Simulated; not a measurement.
A 64-atom cell of Zn(S,Se) started in the zinc blende structure, site fractions S 0.500, Se 0.500, short-range order -0.25 among the nearest mixed sites of the first mixed sublattice (0 is random, a negative value favours unlike neighbours), space group Ccc2 at the end, an ordered arrangement that its symmetry holds. The mixed sublattice has 32 sites.

The mixing enthalpy is taken against the end members in the zinc blende type, relaxed in the same cell and mesh.

These are PBE (plane waves to 420 eV, PAW) values and carry that method's errors. Spin–orbit coupling is left out; PBE gaps are too small against experiment. Its k-point mesh 2×2×2 shifted by 0.5, 0.5, 0.5, Fermi–Dirac width 0.01 eV.

```json
[
 {"cell": "ZnS", "energy at zero smearing (eV)": "-135127.498", "PBE gap (eV)": "2.009"},
 {"cell": "ZnSe", "energy at zero smearing (eV)": "-281265.177", "PBE gap (eV)": "1.151"},
 {"cell": "Zn2SSe", "energy at zero smearing (eV)": "-208195.834", "PBE gap (eV)": "1.526"}
]
```

Q: Work out the mixing enthalpy per mixed site and the interaction parameter Ω of a regular solution, and the gap bowing b.

A: With x = 16/32 of the second end member, ΔH = [-208195.834 − 16/32 × (-135127.498) − 16/32 × (-281265.177)] / 32 = 15.7 meV against the separate end members. Ω = ΔH / x(1 − x) = 63 meV. b = [16/32 × 2.009 + 16/32 × 1.151 − 1.526] / x(1 − x) = 0.22 eV, from this one cell.
